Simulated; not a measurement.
GaN (wurtzite), pyramidal I {10-11} plane, cut in the gap of 1.12 Å between Ga and N layers, slip along 1/3<11-23>. One fault in a tilted cell, atoms relaxed along the normal alone, height held. The relaxation kept the symmetry of its start, so a lower minimum of less symmetry isn't excluded. Γ-centred 8×5×2 mesh, Fermi-Dirac smearing of 0.05 eV. On the geometry relaxed with PBE (plane waves, PAW), PBE's highest fault energy of the shifts 1/6, 1/3, 1/2 and 2/3 is 3.29 J/m². Scalar-relativistic, no spin-orbit coupling.

Question: What does r2SCAN give on the same geometry, and which way does PBE differ? What does the single point cost against one with a GGA (PBEsol)?

Answer: 3.57 J/m²: PBE lies below it by 8 %. The others differ from it by -4 % (LDA), -7 % (PBEsol). A single point costs roughly 2 times PBEsol's, in part because r2SCAN ran at a higher cutoff (500 eV against 420 eV). r2SCAN is a yardstick, not the exact value, and runs at PBE's lattice, where the bulk stands at -11.0 GPa in LDA, -5.9 GPa in PBEsol, -6.1 GPa in r2SCAN.
